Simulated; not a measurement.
Start of a relaxation of a one-dimensional LiH body, 2 atoms a period, form 3:

```
CELL_PARAMETERS angstrom
     11.00000     0.00000     0.00000
      0.00000    11.00000     0.00000
      0.00000     0.00000     6.80000
ATOMIC_POSITIONS crystal
  Li 0.50000 0.50000 0.00000
  H  0.50000 0.50000 0.50000
```

Level of theory: PBE+D3(BJ) (plane waves to 420 eV, PAW). Mesh 1×1×46. No spin polarisation. Isolated but for its images some 11 Å away. A hypothetical model. On relaxing, bonds broke or formed, so the name tells the start alone. Fermi–Dirac width 0.02 eV. The period is free, but the symmetry of the start keeps the atoms evenly spaced on a straight line, so they can neither pair into molecules nor buckle.

### Question
What does it relax into, and how much energy is released?

### Answer
The free energy falls by 2.705 eV a period.

```
CELL_PARAMETERS angstrom
     11.00000     0.00000     0.00000
      0.00000    11.00000     0.00000
      0.00000     0.00000     3.34495
ATOMIC_POSITIONS crystal
  Li 0.50000 0.50000 0.00000
  H  0.50000 0.50000 0.50000
```
